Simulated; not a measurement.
## A computed series for AlNi3: pressure series

The reference is a hexagonal polymorph of AlNi₃ (space group P6_3/mmc, No. 194; weakly magnetic (sensitive to the mesh)), not the cubic L1₂ phase in which the compound is known.

```yaml
crystal:
  lattice:
    - [5.00438, 0.00000, 0.00000]
    - [-2.50219, 4.33392, 0.00000]
    - [0.00000, 0.00000, 4.02655]
  atoms:
    - { symbol: Al, position: [0.66667, 0.33333, 0.25000] }
    - { symbol: Al, position: [0.33333, 0.66667, 0.75000] }
    - { symbol: Ni, position: [0.32870, 0.16435, 0.75000] }
    - { symbol: Ni, position: [0.67130, 0.83565, 0.25000] }
    - { symbol: Ni, position: [0.16435, 0.32870, 0.25000] }
    - { symbol: Ni, position: [0.83565, 0.67130, 0.75000] }
    - { symbol: Ni, position: [0.83565, 0.16435, 0.75000] }
    - { symbol: Ni, position: [0.16435, 0.83565, 0.25000] }
```

Cell and atoms are relaxed at each pressure.

Computed with PBEsol (plane waves to 420 eV, PAW, scalar-relativistic without spin-orbit coupling).

| variant | density | c/a ratio | shortest interatomic distance |
|---|---|---|---|
| base | 7.72 g/cm³ | 0.805 | 2.466 Å |
| pressure −2 GPa | 7.64 g/cm³ | 0.804 | (withheld) |
| pressure −1 GPa | 7.68 g/cm³ | 0.805 | 2.470 Å |
| pressure 0.3 GPa | 7.73 g/cm³ | 0.805 | 2.465 Å |
| pressure 0.7 GPa | 7.75 g/cm³ | 0.805 | (withheld) |
| pressure 1.5 GPa | 7.78 g/cm³ | 0.805 | 2.461 Å |
| pressure 3 GPa | 7.83 g/cm³ | 0.805 | 2.455 Å |
| pressure 5 GPa | 7.91 g/cm³ | 0.805 | 2.448 Å |
| pressure 7.5 GPa | 7.99 g/cm³ | 0.805 | 2.440 Å |
| pressure 10 GPa | 8.07 g/cm³ | 0.805 | (withheld) |

Problem. What belongs in the blanks?

Solution. 
- pressure −2 GPa, shortest interatomic distance: 2.474 Å
- pressure 0.7 GPa, shortest interatomic distance: 2.464 Å
- pressure 10 GPa, shortest interatomic distance: 2.432 Å

Other magnetic orders, which the real material may have, were not ruled out. Load acts through the strain it causes; cell and atoms are relaxed under it. Whether these cells are dynamically stable was not tested. No other phases were tried under pressure. The base is weakly ferromagnetic: its Ni moments fell from the seeded 2 μB to about 0.17 μB.

The program is a code for electronic structure.
